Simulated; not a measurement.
Take BP in the zinc blende structure (space group F-43m, No. 216; a = 4.548 Å) as the base. Axes: x, y, z lie along the cube axes.

Level of theory: PBE, scalar-relativistic without spin-orbit coupling, earlier PAW set.

Base values:

- Band gap: 1.25 eV

It is then changed as follows: biaxial strain −0.91 %, plane normal [001], relaxed out of plane (Cartesian); in-plane vectors clamped, the third vector and the atoms free.

**Question.** What does the calculation give for the out-of-plane strain and band gap after the change?

**Answer.** The out-of-plane strain is +0.39 %; the band gap drops by 0.12 eV, from 1.25 eV to 1.13 eV.

Stability against distortions was not tested.
